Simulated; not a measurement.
Start from ZnSiP2 in the chalcopyrite structure (space group I-42d, No. 122; a = 5.3531 Å, c = 10.4452 Å). Axes: x, y, z lie along a, b, c of the conventional cell.

The values are results of Kohn–Sham DFT with the PBEsol functional, run with PAW and 420 eV plane waves, spin-orbit coupling left out, not measurements.

For the base:

| Quantity | Value |
|---|---|
| Band gap | 1.16 eV |
| Pressure | 0.0 kbar |

Modification: uniaxial strain ε_xx = +2.25 %, all other strain components held at zero, atoms relaxed at fixed cell.

Task: What happens to the energy relative to the base, band gap and pressure?

Result: The energy goes up by 4.2 meV/atom; the band gap falls by 0.025 eV, from 1.16 eV to 1.14 eV; the pressure (mean of the normal stresses, compression positive) goes from zero to -19.6 kbar.

Whether these cells are dynamically stable was not tested.
